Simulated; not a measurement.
Start from ZnO in the wurtzite structure (space group P6_3mc, No. 186; a = 3.2795 Å, c = 5.2937 Å). Axes: x lies along a and z along c of the hexagonal cell.

Structures relaxed with PBE (PAW; 420 eV plane waves; no spin-orbit coupling).

Base:

Simulated powder pattern, Mo Kα, λ = 0.71073 Å (kinematic, ideal powder, no thermal factors, no anomalous dispersion; the 8 strongest lines at most, above 2 %, up to 2θ = 40°):

| 2θ (°) | I/Imax (%) | hkl |
|---|---|---|
| 14.38 | 50 | (100) |
| 15.43 | 39 | (002) |
| 16.33 | 100 | (101) |
| 21.15 | 24 | (102) |
| 25.03 | 39 | (110) |
| 27.43 | 39 | (103) |
| 29.54 | 34 | (112) |
| 30.03 | 18 | (201) |

After one change:

Simulated powder pattern, Mo Kα, λ = 0.71073 Å (kinematic, ideal powder, no thermal factors, no anomalous dispersion; the 8 strongest lines at most, above 2 %, up to 2θ = 40°):

| 2θ (°) | I/Imax (%) |
|---|---|
| 14.71 | 51 |
| 15.43 | 60 |
| 16.33 | 54 |
| 16.62 | 100 |
| 21.38 | 25 |
| 25.23 | 40 |
| 27.61 | 40 |
| 29.71 | 34 |

Problem. Which of these changes matches the shifts?
A. uniaxial strain ε_xx = −3.00 %
B. uniaxial strain ε_xx = −0.60 %
C. uniaxial strain ε_xx = −1.80 %
D. uniaxial strain ε_xx = −1.20 %

Solution. A, uniaxial strain ε_xx = −3.00 %. Its volume per atom is 11.96 Å³ against 12.33 Å³, and its space group is Cmc2_1 (No. 36).

Whether these cells are dynamically stable was not tested.
